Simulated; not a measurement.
Al2Cu under a change: tensor shear ε_xz = −1.42 %

Consider Al₂Cu (space group I4/mcm, No. 140; a = 6.0594 Å, c = 4.8739 Å). Axes: x, y, z lie along a, b, c of the conventional cell.

Now apply this change: a pure shear with ε_xz = ε_zx = -0.0142; the atoms relax in the strained cell.

Level of theory: PBE, no spin-orbit coupling, earlier PAW set. k-mesh 12×12×12 (Γ-centred); smearing 0.05 eV (Fermi–Dirac).

| quantity | base | changed | shift |
|---|---|---|---|
| volume per atom | 14.91 Å³ | 14.91 Å³ | 0.00 Å³ |
| shortest interatomic distance | 2.437 Å | 2.437 Å | 0.000 Å |
| energy relative to the base (free energy F) | 0 meV/atom | +1.3 meV/atom | +1.3 meV/atom |
| pressure (mean of the normal stresses, compression positive) | 0.0 GPa | 0.0 GPa | 0.0 GPa |
| band gap | zero | zero | – |
| largest internal atomic displacement | – | 0.016 Å | – |
| stress (xx, yy, zz, yz, xz, xy; compression positive) (rough) | – | (0.0, 0.1, -0.1, 0.0, 0.9, 0.0) GPa | – |

Cost of the whole job for the changed cell (relaxation, final SCF and bands): roughly 4 core-minutes.

Without a gap, meshes like the base's 12×12×12 leave anisotropic stresses uncertain by several tenths of a GPa, and small strain energies with them. Whether these cells are dynamically stable was not tested. The final runs are not spin-polarised.
